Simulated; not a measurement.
**MgO: alloy series**

The parent structure is MgO in the rock salt structure (space group Fm-3m, No. 225; a = 4.204 Å).

The other end (x = 1) is BaO in the rock salt structure (space group Fm-3m, No. 225): 21.30 Å³/atom, gap 2.38 eV.

Ba replaces a fraction x of Mg; each row is one arrangement (x, atoms in the cell, starting space group or random), fully relaxed.

Method: r2SCAN, without spin-orbit coupling.

Notes on the quantities. gap character: in this cell's own zone, which can be folded.

| variant | gap character | band gap | mixing energy | volume per atom |
|---|---|---|---|---|
| base | direct at Γ | 5.68 eV | – | 9.29 Å³ |
| x(Ba) = 0.333, 6 atoms, Immm | indirect, R → Γ | 3.41 eV | +0.379 eV/atom | 13.64 Å³ |
| x(Ba) = 0.5, 4 atoms, P4/mmm | indirect, A → Γ | 0.75 eV | +0.680 eV/atom | 16.71 Å³ |
| x(Ba) = 0.5, 8 atoms, C2/m | indirect, L₂ → Y₂ | 3.08 eV | +0.364 eV/atom | 15.64 Å³ |
| x(Ba) = 0.667, 6 atoms, I4/mmm | indirect, X → M | 2.94 eV | +0.285 eV/atom | 18.20 Å³ |
| x(Ba) = 0.75, 8 atoms, P4/mmm | indirect, M → Γ | 2.20 eV | +0.261 eV/atom | 19.17 Å³ |
| x(Ba) = 0.75, 8 atoms, I4/mmm | indirect, M → Γ | 2.63 eV | +0.248 eV/atom | 18.42 Å³ |

These are small ordered cells, not random alloys; other orderings at the same x differ. Whether these cells are dynamically stable was not tested. Labels are those of the standard path for the cell's own space group.
